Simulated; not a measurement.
Subject: the strain energy of BaTiO3, cell A over cell B. The value is E(A) − E(B), in meV per atom.

A: BaTiO3 (P4mm), 5 atoms in the cell, strained: lattice held at the given values; spin state with PBE: run without spin, k-point mesh 7×7×7 on the run's own vectors.
```xyz
5
Lattice="4.0702 0.0000 0.0000 0.0000 4.0702 0.0000 0.0000 0.0000 4.0143" Properties=species:S:1:pos:R:3 pbc="T T T"
Ba     2.0351     2.0351     2.3337
Ti     0.0000     0.0000     0.3844
O      0.0000     2.0351     0.2594
O      2.0351     0.0000     0.2594
O      0.0000     0.0000     2.2225
```

B: BaTiO3 (P4mm), 5 atoms in the cell, strained: lattice held at the given values; spin state with PBE: run without spin, k-point mesh 8×8×7 on the run's own vectors.
```
BaTiO3
1.0
    3.99038     0.00000     0.00000
    0.00000     3.99038     0.00000
    0.00000     0.00000     4.10266
Ba Ti O
1 1 3
Cartesian
  1.99519   1.99519   2.40069
  0.00000   0.00000   0.41873
  0.00000   1.99519   0.25616
  1.99519   0.00000   0.25616
  0.00000   0.00000   2.24785
```

Plane-wave PAW calculations with the program, its default PAW set, cutoff 420 eV, 500 eV for r2SCAN. The structures are at rest with PBE, within the held lattices; other levels are single points on them. HSE06 runs on coarser k-point meshes, mended by the PBE difference between the two meshes. Neutral cells; Fermi-Dirac smearing of at most 0.05 eV in the solids, energies taken to zero width. The lattices are those relaxed with PBE or held as stated, so at other levels the solids can be strained, which adds to the spread. A dispersion term (D3(BJ), or D4 for r2SCAN) was computed beside these levels and is taken off wherever the name lacks it. Nuclei at rest; no vibrational terms. No structure search was made; lower ones may exist. The runs are scalar-relativistic, without spin-orbit coupling.

Q: Predict the value from r2SCAN.

A: 13 meV/atom for A less B, so BaTiO3 (P4mm) (B) lies lower.

Q: What do the other levels give, and how wide is the spread?

A: 
```json
[
 {"Functional": "PBE", "value (meV/atom)": "8", "less r2SCAN": "-5"},
 {"Functional": "HSE06", "value (meV/atom)": "18", "less r2SCAN": "5"}
]
```

The levels span 10 meV/atom, from PBE (8) to HSE06 (18).
